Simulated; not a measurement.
Mo$_{3}$Si (Pm-3n), PBEsol, DFPT electron-phonon coupling, linearised Boltzmann equation: phonon-limited resistivity 13.7 μΩ·cm at 300 K, 19.1 μΩ·cm at 400 K, current-weighted mean free path 7.6 nm, Drude plasma energy 5.58 eV.

Question: What temperature coefficient of resistance follows, and how does it compare with 1/T?

Answer: (ρ₄₀₀ − ρ₃₀₀)/(100 K × ρ₃₀₀) = 3.94×10⁻³ K⁻¹, against 1/T = 3.33×10⁻³ K⁻¹ for a resistivity proportional to T. It lies higher because phonons are still being populated at 300 K; impurities would add a constant and lower it.

Question: What Drude relaxation time do resistivity and plasma energy imply?

Answer: ω_p = 8.48e15 s⁻¹, so τ = 1/(ε₀ ω_p² ρ) = 11.5 fs, a damping ħ/τ of 57.4 meV.

Question: Estimate the resistivity of a 20 nm square wire with diffuse walls from ρ ≈ ρ₀(1 + 3ℓ/4d).

Answer: 1 + 0.75 × 7.6/20 = 1.28, so ρ ≈ 17.6 μΩ·cm and a line 1 μm long has 440 Ω. The formula is the free-electron limit for d well above ℓ; grain boundaries add to it.

A metal at this level (no band gap). Only scattering by harmonic phonons is included (no impurities, grain boundaries, electron-electron scattering or thermal expansion). Spin-orbit coupling is left out. Halving the electron mesh (20x20x20) moves the resistivity by up to 9 % at 300 K, the mean free path by up to 4 %. Smearing 0.20 eV; phonons on a 3x3x3 q mesh, which this run doesn't test.

Formula and space group known from diffraction (Crystallography Open Database), not checked to be the room-temperature form: Mo3Si (Pm-3n).
